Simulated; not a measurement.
Reference: CdS (F-43m), PBEsol with spin-orbit coupling, rigid bands (plane waves, PAW); axes and stresses refer to this cell.

```yaml
crystal:
  lattice:
    - [0.00000, 2.91216, 2.91216]
    - [2.91216, 0.00000, 2.91216]
    - [2.91216, 2.91216, 0.00000]
  atoms:
    - { symbol: Cd, position: [0.00000, 0.00000, 0.00000] }
    - { symbol: S, position: [0.25000, 0.25000, 0.25000] }
```

Seebeck coefficient, p-type 1e19 cm⁻³: 395 μV/K
band gap: 1.00 eV
Seebeck coefficient, n-type 1e19 cm⁻³: -79 μV/K

Task: Change: biaxial stress xx = yy = -2 GPa (compression positive). What happens to Seebeck coefficient, p-type 1e19 cm⁻³, band gap, Seebeck coefficient, n-type 1e19 cm⁻³?

Result: Seebeck coefficient, p-type 1e19 cm⁻³ drops to 247 μV/K; band gap shrinks to 0.77 eV; Seebeck coefficient, n-type 1e19 cm⁻³ drops in size to -76 μV/K.

Task: Change: biaxial stress xx = yy = 1 GPa (compression positive). What happens to Seebeck coefficient, p-type 1e19 cm⁻³, band gap, Seebeck coefficient, n-type 1e19 cm⁻³?

Result: Seebeck coefficient, p-type 1e19 cm⁻³ drops to 345 μV/K; band gap moves little, to 0.97 eV; Seebeck coefficient, n-type 1e19 cm⁻³ moves little, to -79 μV/K.

Task: Change: biaxial stress xx = yy = 2 GPa (compression positive). What happens to Seebeck coefficient, p-type 1e19 cm⁻³, band gap, Seebeck coefficient, n-type 1e19 cm⁻³?

Result: Seebeck coefficient, p-type 1e19 cm⁻³ falls to 341 μV/K; band gap shrinks to 0.93 eV; Seebeck coefficient, n-type 1e19 cm⁻³ moves little, to -79 μV/K.

Task: Change: hydrostatic pressure 2 GPa. What happens to Seebeck coefficient, p-type 1e19 cm⁻³, band gap, Seebeck coefficient, n-type 1e19 cm⁻³?

Result: Seebeck coefficient, p-type 1e19 cm⁻³ moves little, to 391 μV/K; band gap increases to 1.06 eV; Seebeck coefficient, n-type 1e19 cm⁻³ moves little, to -81 μV/K.

Task: Change: uniaxial stress zz = -1 GPa (compression positive). What happens to Seebeck coefficient, p-type 1e19 cm⁻³, band gap, Seebeck coefficient, n-type 1e19 cm⁻³?

Result: Seebeck coefficient, p-type 1e19 cm⁻³ drops to 348 μV/K; band gap drops to 0.94 eV; Seebeck coefficient, n-type 1e19 cm⁻³ moves little, to -78 μV/K.

Task: Change: uniaxial stress zz = -2 GPa (compression positive). What happens to Seebeck coefficient, p-type 1e19 cm⁻³, band gap, Seebeck coefficient, n-type 1e19 cm⁻³?

Result: Seebeck coefficient, p-type 1e19 cm⁻³ drops to 345 μV/K; band gap shrinks to 0.88 eV; Seebeck coefficient, n-type 1e19 cm⁻³ moves little, to -77 μV/K.

Seebeck coefficients are for the stated density at 300 K, with one relaxation time for all states and whether or not that doping can be reached. Stresses and pressures are the targets of the relaxation.  The structure type is held under load, also where the real crystal would transform.

CdS (F-43m) is not the form stable at room temperature and pressure; it is a metastable, high-pressure, high- or low-temperature or hypothetical form.
